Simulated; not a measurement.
La2O3 (P-3m1), PBEsol, rigid bands: N_v = 6.92e20 cm⁻³ at 300 K and a hole conductivity mass of 3.23 mₑ along x (a = (3.91, 0.00, 0.00) Å; b = (-1.95, 3.38, 0.00) Å; c = (0.00, 0.00, 6.04) Å).

For 1e16 holes per cm³ at 300 K, place the Fermi level, estimate the Seebeck coefficient of a parabolic band with constant τ, and give mobility and conductivity for τ = 50 fs.

The level lies k_BT ln(N_v/p) = 0.288 eV above the valence-band maximum. S ≈ +(k_B/e)[ln(N_v/p) + 5/2] = 1176 μV/K, against 1151 μV/K from the full bands (mean over directions). μ = eτ/m = 27.2 cm²/(V·s) and σ = peμ = 0.0436 S/cm. τ is assumed, not computed.

Band transport and this doping are assumed; polarons and phonon drag are left out. Spin-orbit coupling is left out; where it splits the top of the valence band, N_v and the p-type Seebeck coefficient come out somewhat high without it.
